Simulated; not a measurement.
ZnTe under load (space group I-4m2), r2SCAN with spin-orbit coupling, rigid bands. Condition of this run: biaxial stress xx = yy = -2 GPa (compression positive) (the target of the relaxation). Band gap 1.27 eV, N_c = 8.44e17 cm⁻³ and N_v = 4.68e18 cm⁻³ at 300 K, conductivity masses along y (a = (0.00, 3.16, 2.94) Å; b = (3.16, 0.00, 2.94) Å; c = (3.16, 3.16, 0.00) Å) of 0.109 mₑ (electrons) and 0.488 mₑ (holes). Take k_BT = 0.02585 eV.

Problem. Find the intrinsic carrier density and the intrinsic Fermi level.

Solution. n_i = √(N_c N_v) exp(−E_g/2k_BT) = 1.99e18 × exp(−24.56) = 4.3e7 cm⁻³. The level lies (k_BT/2) ln(N_v/N_c) = 22 meV from mid-gap (positive towards the conduction band). Each 0.1 eV added to the gap lowers n_i by a factor of 6.9.

Problem. A film of it is 8 nm thick, with its normal along the direction named. Estimate the confinement energies in an infinite well.

Solution. ħ²π²/(2m t²) = 0.376 eV·nm²/(m/mₑ × t²) gives 53.9 meV for electrons and 12.0 meV for holes, so the gap would widen to about 1.34 eV. Finite barriers and nonparabolic bands lower this, and with several valleys or bands the heaviest mass along the normal sets the lowest level, not this average.

Problem. What built-in voltage has an abrupt junction with N_A = 1e16 and N_D = 1e17 cm⁻³, all dopants ionised?

Solution. V_bi = E_g/e − (k_BT/e) ln(N_c N_v/(N_A N_D)) = 1.27 − 0.02585 × 8.28 = 1.06 V, for the computed gap.

Rigid bands with the computed gap; masses take one relaxation time for all states.
